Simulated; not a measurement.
## Worked example: self-consistent single point of Ti2SnC (P6_3/mmc, 8 atoms in the cell) in the unnamed code

Method of the run: PBEsol, PAW files made with PBE (plane waves; the unnamed code).

This input was run:

Unnamed-code input:
```yaml
# Ti2SnC
crystal:
  lattice:
    - [3.122617, 0.000000, 0.000000]
    - [-1.561309, 2.704266, 0.000000]
    - [0.000000, 0.000000, 13.489772]
  atoms:
    - { symbol: Ti, position_ang: [-0.000002, 1.802845, 1.097258] }
    - { symbol: Ti, position_ang: [1.561310, 0.901421, 12.392514] }
    - { symbol: Ti, position_ang: [1.561310, 0.901421, 7.842144] }
    - { symbol: Ti, position_ang: [-0.000002, 1.802845, 5.647628] }
    - { symbol: Sn, position_ang: [-0.000002, 1.802845, 10.117329] }
    - { symbol: Sn, position_ang: [1.561310, 0.901421, 3.372443] }
    - { symbol: C, position_ang: [0.000000, 0.000000, 0.000000] }
    - { symbol: C, position_ang: [0.000000, 0.000000, 6.744886] }
kpoints:
  mp_grid:
    grid: [8, 8, 2]
hamiltonian:
  xc: pbesol
  pseudopotentials:
    paw: { folder: ./paw }
    kind: paw
scf:
  occupations:
    method: fermi_dirac
    width: 0.05 eV
output:
  forces: true
  eigenvalues: true
  stress: true
```

The program printed (abridged):

```
WARN the atoms were moved onto the symmetric positions of the space group found under crystal.symmetry.tolerance 1.0e-5 (fractional …
WARN basis.ecutwfc = 420 eV, the default
Pseudopotentials: kind: paw
Pseudopotential: Ti, paw, valence charge 12
Pseudopotential: Sn, paw, valence charge 14
Pseudopotential: C, paw, valence charge 4
Crystal: 8 atoms, lattice volume = 113.913 Å³
Basis set: ecut = 420 eV, 2193 PW (Γ), exchange–correlation on 48×48×192 points (8 copies of the dense FFT grid, shifted against one another)
Bands: 51, of which v1, the nominal top of the filled ones, is band 42 counted from 1 (41 counted from 0)
Symmetry: 24 space group operations
Space group: P63/mmc (ITA 194), of the structure as read, at distance tolerance 4.8e-5 Å
k-points: 20 of 128
PAW frozen core: Ti, regenerated for the run's functional, and the local potential with it
PAW frozen core: Sn, regenerated for the run's functional, and the local potential with it
PAW frozen core: C, regenerated for the run's functional, and the local potential with it
Initial density: superposition of atomic densities (chi_scale 0.1, normalization cell, long waves kept (reshape's long-wave potential 0.01 eV rms))
Initial wavefunctions: pseudopotential atomic-orbital guess
Eigensolver: davidson
Functional: x = pbesol(κ = 0.804, μ = 0.12345679012345678), c = pbesol(β = 0.046)
SCF iter   1: F=—  HF=-22301.565588 eV  |F-HF|=—  |Δ(HF+E_count)|=         —  Δρ=8.24e-2  dr2=3.44e1  ethr=3.10e-3  ⟨swp⟩=6.2  Hψ=3359  notcnv=0
all-band conjugate gradients solve this SCF's bands
preconditioner: auto → Kerker (q_TF=auto, 2.593 Å⁻¹)
SCF iter   2: F=—  HF=-22297.568337 eV  |F-HF|=—  |Δ(HF+E_count)|=    4.00e0  Δρ=4.07e-2  dr2=1.32e1  ethr=3.10e-3  ⟨swp⟩=2.8  Hψ=1788  notcnv=0  defer=18
SCF iter   3: F=—  HF=-22295.460921 eV  |F-HF|=—  |Δ(HF+E_count)|=    2.11e0  Δρ=1.26e-2  dr2=1.40e0  ethr=3.10e-3  ⟨swp⟩=3.1  Hψ=1757  notcnv=0  defer=19
SCF iter   4: F=—  HF=-22295.194018 eV  |F-HF|=—  |Δ(HF+E_count)|=   2.67e-1  Δρ=2.53e-3  dr2=2.03e-2  ethr=1.66e-3  ⟨swp⟩=3.3  Hψ=1604  notcnv=0  defer=19
SCF iter   5: F=—  HF=-22295.191712 eV  |F-HF|=—  |Δ(HF+E_count)|=   2.31e-3  Δρ=1.10e-3  dr2=1.06e-3  ethr=2.41e-5  ⟨swp⟩=2.2  Hψ=1589  notcnv=0  defer=19
SCF iter   6: F=—  HF=-22295.191514 eV  |F-HF|=—  |Δ(HF+E_count)|=   1.99e-4  Δρ=2.00e-4  dr2=5.95e-5  ethr=1.26e-6  ⟨swp⟩=2.2  Hψ=1248  notcnv=0  defer=19
SCF iter   7: F=—  HF=-22295.191485 eV  |F-HF|=—  |Δ(HF+E_count)|=   2.87e-5  Δρ=3.67e-5  dr2=1.65e-6  ethr=7.09e-8  ⟨swp⟩=2.1  Hψ=1479  notcnv=0  defer=19
SCF iter   8: F=—  HF=-22295.191485 eV  |F-HF|=—  |Δ(HF+E_count)|=   4.15e-7  Δρ=1.02e-5  dr2=1.34e-7  ethr=1.19e-10  ⟨swp⟩=11.8  Hψ=5278  notcnv=0
SCF iter   9: F=-22295.191484 eV  HF=-22295.191485 eV  |F-HF|=2.27e-8  |Δ(HF+E_count)|=   3.76e-8  Δρ=4.46e-6  dr2=2.82e-8  ethr=1.19e-10  ⟨swp⟩=4.4  Hψ=3086  notcnv=0
SCF 1 converged in 9 iterations: F = -22295.191484 eV  dr2 = 2.82e-8
SCF converged after 9 iterations
Free energy (F): -22295.191484 eV
Harris-Foulkes:  -22295.191485 eV  (|F-HF|=2.27e-8)
Internal energy: -22295.159525 eV  (E = F + TS)
E sigma→0 (E₀):  -22295.175505 eV
Entropy (-TS):   -0.031959 eV (-3.995 meV/atom)
Fermi energy:    15.101284 eV
--- Per-component energies (eV) ---
  E_band       = -554.171544
  E_kinetic    = 1642.777447
  E_local      = -5051.681930  (includes V_loc(G=0)·N_el)
  E_nonlocal   = 589.224944
  E_hartree    = 2244.500995
  E_xc         = -812.444335
  E_vxc        = -867.971108  (∫ρ·V_xc dr)
  E_paw        = -12852.478330  (= ΣΔE_a)
  E_vpaw       = -1355.528653  (= ΣTr[D̂ρ^β])
  E_aug_tail   = 0.000300  (compensation charges beyond the density's cutoff)
  E_ewald      = -8056.228036
  E_core_change = 1.169418  (= ΣΔE_core)
  E_smearing   = -0.031959  (= −TS)
  E_closure    = 0.000000  (closes the sum)
  Σ components = -22295.191484   (vs F -22295.191484, Δ=0.00e0)
--- Forces (eV/Å), atoms counted from 1 ---
  atom   1  Ti    -0.00000000     0.00000000    -0.00897783
  atom   2  Ti     0.00000000    -0.00000000     0.00897783
  atom   3  Ti     0.00000000    -0.00000000    -0.00897783
  atom   4  Ti    -0.00000000     0.00000000     0.00897783
  atom   5  Sn    -0.00000000     0.00000000    -0.00000000
  atom   6  Sn     0.00000000    -0.00000000     0.00000000
  atom   7  C      0.00000000    -0.00000000     0.00000000
  atom   8  C      0.00000000     0.00000000     0.00000000
  max |Σ_I F_I| component: 9.25e-18 eV/Å
--- Stress (GPa, compression-positive) ---
        2.597977       0.000000       0.000000
        0.000000       2.597977      -0.000000
        0.000000      -0.000000       5.282242
  P = ⅓ Tr σ = 3.4927 GPa (34.927 kbar)
  The stress holds the Pulay correction. Without it, at fixed plane waves, as pw.x and ABINIT print it: P = 3.4036 GPa
--- Band table (eV; the first three rows and the last of 20) ---
  k-point 0: bands = ["-41.5894", "-41.5892", "-41.5000", "-41.4998", "-18.2805", "-18.2760", "-17.8551", "-17.8502", "-17.7950", "-17.7950", "-17.7949", "-17.7949", "-17.7256", "-17.7256", "-17.7256", "-17.7256", "-6.6173", "-6.6173", "-6.6173", [...]
  k-point 1: bands = ["-41.5893", "-41.5893", "-41.4999", "-41.4999", "-18.2783", "-18.2783", "-17.8527", "-17.8527", "-17.7950", "-17.7950", "-17.7950", "-17.7950", "-17.7256", "-17.7256", "-17.7256", "-17.7256", "-6.6173", "-6.6173", "-6.6173", [...]
  k-point 2: bands = ["-41.5807", "-41.5806", "-41.4972", "-41.4971", "-18.2659", "-18.2622", "-17.9008", "-17.8974", "-17.8139", "-17.8137", "-17.8052", "-17.8041", "-17.7624", "-17.7620", "-17.7282", "-17.7281", "-6.6284", "-6.6284", "-6.5760", [...]
  k-point 19: bands = ["-41.5075", "-41.5075", "-41.4952", "-41.4952", "-18.1509", "-18.1509", "-18.1480", "-18.1480", "-18.0531", "-18.0531", "-17.8937", "-17.8937", "-17.8356", "-17.8356", "-17.8310", "-17.8310", "-6.5660", "-6.5660", "-6.4817", [...]
```

The run converged in 9 iterations.

The starting cell comes from a database of computed structures (which also holds hypothetical and non-ambient phases and stackings), without a prior relaxation at this level. Its lattice was rescaled by a random factor within 2.5 % of one. Spin polarisation is off. With a pressure of about 3 GPa the cell is away from its equilibrium volume at this level. The unnamed code's pressure includes its estimate of the finite-basis (Pulay) stress.
